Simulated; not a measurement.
Worked example: self-consistent single point of AgCl (Fm-3m, 2 atoms in the cell) in the unnamed code.

Method of the run: LDA (PW92), PAW files made with PBE (plane waves; the unnamed code).

```yaml
crystal:
  lattice:
    - [0.00000, 2.77266, 2.77266]
    - [2.77266, 0.00000, 2.77266]
    - [2.77266, 2.77266, 0.00000]
  atoms:
    - { symbol: Ag, position: [0.00000, 0.00000, 0.00000] }
    - { symbol: Cl, position: [0.50000, 0.50000, 0.50000] }
```

Reference input (self-consistent single point, DFT, PBEsol, plane waves, PAW files made with PBE): kpoints.mp_grid.grid = 10 10 10; hamiltonian.xc = pbesol; hamiltonian.pseudopotentials = {kind: paw} (the program's default PAW files); scf.occupations.method = fixed. This run's input differs from it in these lines:

Unnamed-code input:
```diff
@@ -11,3 +11,3 @@
 hamiltonian:
-  xc: pbesol
+  xc: lda
   pseudopotentials: { paw: { folder: ./paw }, kind: paw }
```

Log, with long lists cut:

```
SCF iter   1: F=—  HF=-8503.498460 eV  |F-HF|=—  |Δ(HF+E_count)|=         —  Δρ=5.71e-2  dr2=1.93e0  ethr=3.10e-3  ⟨swp⟩=4.4  Hψ=3390  notcnv=0  defer=88
all-band conjugate gradients solve this SCF's bands
preconditioner: auto → none
SCF iter   2: F=—  HF=-8503.054626 eV  |F-HF|=—  |Δ(HF+E_count)|=   4.44e-1  Δρ=3.70e-2  dr2=5.76e-1  ethr=3.10e-3  ⟨swp⟩=3.1  Hψ=2075  notcnv=0  defer=66
SCF iter   3: F=—  HF=-8502.890871 eV  |F-HF|=—  |Δ(HF+E_count)|=   1.64e-1  Δρ=5.34e-3  dr2=4.36e-3  ethr=2.21e-3  ⟨swp⟩=2.4  Hψ=1568  notcnv=0  defer=91
   [... lines left out ...]
SCF iter   5: F=—  HF=-8502.893943 eV  |F-HF|=—  |Δ(HF+E_count)|=   6.74e-6  Δρ=5.47e-4  dr2=1.65e-4  ethr=7.01e-6  ⟨swp⟩=2.0  Hψ=1456  notcnv=0  defer=92
SCF iter   6: F=—  HF=-8502.893905 eV  |F-HF|=—  |Δ(HF+E_count)|=   3.85e-5  Δρ=2.88e-4  dr2=4.14e-5  ethr=6.35e-7  ⟨swp⟩=2.0  Hψ=1195  notcnv=0  defer=57
SCF iter   7: F=—  HF=-8502.893885 eV  |F-HF|=—  |Δ(HF+E_count)|=   1.97e-5  Δρ=8.32e-5  dr2=3.47e-6  ethr=1.59e-7  ⟨swp⟩=2.3  Hψ=1083  notcnv=0
SCF iter   8: F=-8502.893884 eV  HF=-8502.893884 eV  |F-HF|=3.38e-8  |Δ(HF+E_count)|=   1.04e-6  Δρ=9.02e-6  dr2=4.00e-8  ethr=3.85e-10  ⟨swp⟩=6.1  Hψ=4815  notcnv=0
SCF 1 converged in 8 iterations: F = -8502.893884 eV  dr2 = 4.00e-8
Free energy (F): -8502.893884 eV
Internal energy: -8502.893884 eV  (E = F + TS)
E sigma→0 (E₀):  -8502.893884 eV
Fermi energy:    7.746821 eV
--- Forces (eV/Å), atoms counted from 1 ---
  atom   1  Ag    -0.00000000     0.00000000    -0.00000000
  atom   2  Cl     0.00000000    -0.00000000     0.00000000
--- Stress (GPa, compression-positive) ---
       -5.536244       0.000000      -0.000000
       -0.000000      -5.536244       0.000000
       -0.000000       0.000000      -5.536244
  P = ⅓ Tr σ = -5.5362 GPa (-55.362 kbar)
  The stress holds the Pulay correction. Without it, at fixed plane waves, as pw.x and ABINIT print it: P = -5.5658 GPa
```

The run converged in 8 iterations. Against the reference run the pressure goes from -2.60 to -5.54 GPa and the gap on the mesh goes from 0.733 to 0.618 eV.

The starting cell comes from a database of computed structures (which also holds hypothetical and non-ambient phases and stackings), without a prior relaxation at this level. With a pressure of about -6 GPa the cell is away from its equilibrium volume at this level. The unnamed code's pressure includes its estimate of the finite-basis (Pulay) stress.
